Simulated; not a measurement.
Take Fe3Ge (space group P6_3/mmc, No. 194; a = 5.056 Å, c = 4.141 Å; ferromagnetic) as the base. Axes: x lies along a and z along c of the hexagonal cell.

The values are results of PBEsol (plane waves to 420 eV, PAW, without spin-orbit coupling), not measurements.

Base values:

- Pressure = 0.0 GPa
- Magnetic state = ferromagnetic
- Largest site moment = 2.08 μB
- Volume per atom = 11.46 Å³

The change: tensile biaxial strain of 4.71 % in the plane normal to [001], as in epitaxy on a mismatched substrate; the out-of-plane cell vector and the atoms relax.

Q: What does the calculation give for the pressure, magnetic state, largest site moment, volume per atom and energy relative to the base after the change?

A: The pressure (mean of the normal stresses, compression positive) goes from zero to -9.0 GPa; the magnetic state is still ferromagnetic; the largest site moment goes up by 0.087 μB (2.08 μB → 2.16 μB); the volume per atom grows by 0.71 Å³, from 11.46 Å³ to 12.17 Å³; the energy rises by 53 meV/atom.

The magnetic state is the one reached from the starting moments; the real material's order can differ, and small cells can't hold many antiferromagnetic ones. Without a gap, meshes like the base's 11×11×11 leave anisotropic stresses uncertain by several tenths of a GPa, and small strain energies with them. Stability against distortions was not tested.

The program is a quantum-chemistry and plane-wave code.
